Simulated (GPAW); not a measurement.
# A worked fit of the energy against the cutoff, with one run withheld: Br (Cm, 4 atoms in the cell)

```xyz
4
Lattice="2.2333 -3.3250 0.0000 2.2333 3.3250 0.0000 0.0000 0.0000 8.6938" Properties=species:S:1:pos:R:3 pbc="T T T"
Br     3.8457     0.0000     7.7788
Br     2.8541     0.0000     3.3819
Br     1.6124     0.0000     5.3119
Br     0.6209     0.0000     0.9650
```

Level of theory: PBE, GPAW PAW datasets PBE (gpaw-data 1.0.1) (plane waves; GPAW 25.7.0).

Base settings: mode = pw; ecut = 550 eV; xc = PBE; kpts = 3 3 1; mesh shift (steps) = 0 0 0; occupations.name = fermi-dirac; occupations.width = 0.02 eV; nbands = -8; convergence.density = 1e-05 e/electron; convergence.energy = 1e-05 eV/electron.

The last step of the ladder, which sets the zero, is ecut = 1320 eV.

The starting cell has typed, rounded lattice constants, without a prior relaxation at this level. Its lattice was rescaled by up to half a per cent. One atom was moved a little off its site on purpose. Forces in the cell shown exceed 1 eV/Å. The mesh is very coarse (it stands for a supercell whose shortest vector is 9 Å): a converged loop gives no converged values here.

An empirical form for the window shown: the miss falls exponentially with the largest wave vector, which goes as √cutoff: ln(ΔF) = a + b·√cutoff.

| ecut | √cutoff (√eV) | F less the last step's (meV/atom) | ln of it |
|---|---|---|---|
| 220 eV | 14.832 | 30.88 | 3.430 |
| 250 eV | 15.811 | 18.80 | 2.934 |
| 275 eV | 16.583 | 11.11 | 2.408 |
| 300 eV | 17.321 | ? | ? |
| 330 eV | 18.166 | 4.19 | 1.433 |

Question: Fit the line to the 4 rows given and predict the withheld one.

Answer: Means: x̄ = 16.348, ȳ = 2.5513. Σ(x − x̄)(y − ȳ) = -3.604 and Σ(x − x̄)² = 5.947, so b = -0.6061 and a = ȳ − b·x̄ = 12.460; ΔF halves for each 1.14 in √cutoff. The largest residual of the fitted rows is 0.057. At x = 17.321 the line gives 1.962, that is 7.11 meV/atom. The run gave 6.46 meV/atom, a miss of 0.65 meV/atom (10 %). The table is a window of a longer ladder. The rows were chosen because the form fits them, the withheld one included, so this shows the method and is no test of the form.

Left out of this page: 10 runs of the series outside the window shown, repeating another row's setting, or not comparable.
